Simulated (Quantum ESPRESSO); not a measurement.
Input and output of a zone-centre phonon calculation for Ge2W (I4/mmm, 3 atoms in the cell) (Quantum ESPRESSO).

Method: LDA (PZ), PSlibrary PAW (LDA) pseudopotentials (plane waves; Quantum ESPRESSO).

```
Ge2W
1.0
   -1.67060     1.67060     4.10924
    1.67060    -1.67060     4.10924
    1.67060     1.67060    -4.10924
Ge W
2 1
Cartesian
  0.00000   0.00000   2.77448
  0.00000   0.00000   5.44401
  0.00000   0.00000   0.00000
```

Reference input (self-consistent single point, DFT, LDA (PZ), plane waves, PSlibrary PAW (LDA) pseudopotentials): ecutwfc = 55 Ry; ecutrho = 385 Ry; occupations = smearing; smearing = gauss; degauss = 0.0073499 Ry; potentials = {Ge: Ge.pz-n-kjpaw_psl.1.0.0.UPF, W: W.pz-spn-kjpaw_psl.1.0.0.UPF}; K_POINTS = automatic 6 6 6 0 0 0; conv_thr = 1e-09 Ry. This run's input differs from it in these lines:

```diff
@@ -12,4 +12,4 @@
   ntyp = 2,
-  ecutwfc = 55,
-  ecutrho = 385,
+  ecutwfc = 28,
+  ecutrho = 196,
   occupations = 'smearing',
```

Step 2 (ph.x):

```fortran
phonons at the zone centre
&INPUTPH
  outdir = './out',
  tr2_ph = 1.0d-14,
  fildyn = 'dyn.G',
/
0.0 0.0 0.0
```

Step 3 (dynmat.x):

```fortran
&INPUT
  fildyn = 'dyn.G',
  asr = 'crystal',
/
```

The program printed (abridged):

Output of step 1:

```
     Self-consistent Calculation

     iteration #  1     ecut=    28.00 Ry     beta= 0.70

---- Real-time Memory Report at c_bands before calling an iterative solver
            93 MiB given to the printing process from OS
            26 MiB allocation reported by mallinfo(arena+hblkhd)
------------------

     Threshold (ethr) on eigenvalues was too large:
     Diagonalizing with lowered threshold

---- Real-time Memory Report at c_bands before calling an iterative solver
           107 MiB given to the printing process from OS
            38 MiB allocation reported by mallinfo(arena+hblkhd)
------------------

   [... lines left out ...]

---- Real-time Memory Report at c_bands before calling an iterative solver
           110 MiB given to the printing process from OS
            40 MiB allocation reported by mallinfo(arena+hblkhd)
------------------

     total energy              =   -1057.84150663 Ry
     estimated scf accuracy    <          6.9E-09 Ry

     iteration #  9     ecut=    28.00 Ry     beta= 0.70

---- Real-time Memory Report at c_bands before calling an iterative solver
           110 MiB given to the printing process from OS
            40 MiB allocation reported by mallinfo(arena+hblkhd)
------------------
     End of self-consistent calculation

     the Fermi energy is    14.3705 ev

!    total energy              =   -1057.84150664 Ry
     estimated scf accuracy    <          2.0E-11 Ry
     smearing contrib. (-TS)   =      -0.00045007 Ry
     internal energy E=F+TS    =   -1057.84105657 Ry

      -> PAW hartree energy AE =     103.36151671 Ry
      -> PAW hartree energy PS =    -102.85465558 Ry
      -> PAW xc energy AE      =    -932.05336363 Ry
      -> PAW xc energy PS      =      50.93053136 Ry
      -> total E_H with PAW    =      29.72379083 Ry
      -> total E_XC with PAW   =    -934.49061871 Ry

     convergence has been achieved in   9 iterations

     Forces acting on atoms (cartesian axes, Ry/au):

     atom    1 type  1   force =    -0.00000000    0.00000000    0.00232028
   [... lines left out ...]

     Total force =     0.003281     Total SCF correction =     0.000001

          total   stress  (Ry/bohr**3)                   (kbar)     P=     -138.58
  -0.00098130   0.00000000   0.00000000         -144.35        0.00        0.00
   0.00000000  -0.00098130   0.00000000            0.00     -144.35        0.00
   0.00000000   0.00000000  -0.00086348            0.00        0.00     -127.02

   JOB DONE.
```

Output of step 2:

```
     Reading xml data from directory:

     ./out/pwscf.save/
     file W.pz-spn-kjpaw_psl.1.0.0.UPF: wavefunction(s)  6S 5P 5D renormalized

     G-vector sticks info
     --------------------
     sticks:   dense  smooth     PW     G-vecs:    dense   smooth      PW
     Sum        1069     609    253                14339     6195    1637

     Reading collected, re-writing distributed wavefunctions in ./out/

     Number and degeneracy of irreps per q-point
       N         xq(1)         xq(2)         xq(3)   N irreps
       1   0.000000000   0.000000000   0.000000000       6
        1   2   1   1   2   2

     Calculation of q =    0.0000000   0.0000000   0.0000000

     phonons at the zone centre

     bravais-lattice index     =            0
   [... lines left out ...]

     Mode symmetry, D_4h(4/mmm) point group:

     Atomic displacements:
     There are    6 irreducible representations

     Representation     1      1 modes -  To be done

     Representation     2      2 modes -  To be done

     Representation     3      1 modes -  To be done

     Representation     4      1 modes -  To be done

     Representation     5      2 modes -  To be done

     Representation     6      2 modes -  To be done

     Alpha used in Ewald sum =   1.9000
     Representation #   1 mode #   1

     Self-consistent Calculation

      iter #   1   av.it.:   6.1
      thresh= 1.000E-02 alpha_mix =  0.700 |ddv_scf|^2 =  2.021E-06

      iter #   2   av.it.:  12.9
      thresh= 1.422E-04 alpha_mix =  0.700 |ddv_scf|^2 =  4.803E-06

   [... 4 blocks of this kind left out ...]

      iter #   7   av.it.:  12.8
      thresh= 4.010E-08 alpha_mix =  0.700 |ddv_scf|^2 =  9.316E-16
     End of self-consistent calculation

     Convergence has been achieved

     Representation #   2 modes #   2   3

     Self-consistent Calculation

      iter #   1   av.it.:   5.6
      thresh= 1.000E-02 alpha_mix =  0.700 |ddv_scf|^2 =  3.040E-08

      iter #   2   av.it.:  14.6
      thresh= 1.744E-05 alpha_mix =  0.700 |ddv_scf|^2 =  1.742E-09

   [... 3 blocks of this kind left out ...]

      iter #   6   av.it.:  15.0
      thresh= 1.456E-08 alpha_mix =  0.700 |ddv_scf|^2 =  2.399E-16

     End of self-consistent calculation

     Convergence has been achieved

   [... 3 blocks of this kind left out ...]

     Representation #   6 modes #   8   9

     Self-consistent Calculation

      iter #   1   av.it.:   5.0
      thresh= 1.000E-02 alpha_mix =  0.700 |ddv_scf|^2 =  2.749E-08

      iter #   2   av.it.:  14.9
   [... lines left out ...]
 **************************************************************************

     Mode symmetry, D_4h(4/mmm) point group:

     freq (   1-   1) =         -5.9  [cm-1]   --> A_2u X_4' M_4'  I
     freq (   2-   3) =         -5.5  [cm-1]   --> E_u  X_5' M_5'  I
     freq (   4-   5) =        156.0  [cm-1]   --> E_u  X_5' M_5'  I
     freq (   6-   6) =        170.9  [cm-1]   --> A_2u X_4' M_4'  I
     freq (   7-   8) =        182.6  [cm-1]   --> E_g  X_5  M_5   R
     freq (   9-   9) =        266.3  [cm-1]   --> A_1g X_1  M_1   R
   JOB DONE.
```

Output of step 3:

```
     diagonalizing the dynamical matrix ...

 q =      0.00000000     0.00000000     0.00000000
 **************************************************************************
     freq (    1) =      -0.000000 [THz] =      -0.000002 [cm-1]
 ( -0.152485   0.000000     0.489004   0.000000     0.266378   0.000000   )
 ( -0.152485   0.000000     0.489004   0.000000     0.266378   0.000000   )
 ( -0.152485   0.000000     0.489004   0.000000     0.266378   0.000000   )
     freq (    2) =       0.000000 [THz] =       0.000003 [cm-1]
 (  0.332881  -0.000000    -0.141355   0.000000     0.450047  -0.000000   )
 (  0.332881  -0.000000    -0.141355   0.000000     0.450047  -0.000000   )
 (  0.332881  -0.000000    -0.141355   0.000000     0.450047  -0.000000   )
     freq (    3) =       0.000000 [THz] =       0.000003 [cm-1]
 (  0.446399   0.000000     0.272447   0.000000    -0.244610   0.000000   )
 (  0.446399   0.000000     0.272447   0.000000    -0.244610   0.000000   )
 (  0.446399   0.000000     0.272447   0.000000    -0.244610   0.000000   )
     freq (    4) =       4.673790 [THz] =     155.900845 [cm-1]
 ( -0.000000   0.000000    -0.617293   0.000000     0.000000  -0.000000   )
   [... lines left out ...]
     freq (    8) =       5.473271 [THz] =     182.568666 [cm-1]
 ( -0.000000   0.000000     0.707107  -0.000000     0.000000   0.000000   )
 (  0.000000   0.000000    -0.707107   0.000000    -0.000000   0.000000   )
 (  0.000000   0.000000    -0.000000   0.000000     0.000000   0.000000   )
     freq (    9) =       7.984290 [THz] =     266.327247 [cm-1]
 (  0.000000   0.000000     0.000000   0.000000    -0.707107   0.000000   )
 (  0.000000   0.000000     0.000000   0.000000     0.707107   0.000000   )
 ( -0.000000   0.000000    -0.000000   0.000000     0.000000   0.000000   )
 **************************************************************************
```

The run converged in 9 iterations. 

Summary of the result:
- Free energy E − TS: -14392.6669 eV
- Fermi level (on the code's own zero): 14.37 eV
- Pressure: -13.86 GPa (not converged at this low cutoff of 28 Ry; the reference input at 55 Ry gives -7.68 GPa for the same cell)
- Largest force (vector length): 0.060 eV/Å
- Zone-centre frequencies (cm⁻¹; negative means imaginary): 0, 0, 0, 156, 156, 171, 183, 183, 266

The starting cell comes from a database of computed structures (which also holds hypothetical and non-ambient phases and stackings), without a prior relaxation at this level. Its lattice was rescaled by up to half a per cent. Spin polarisation is off.
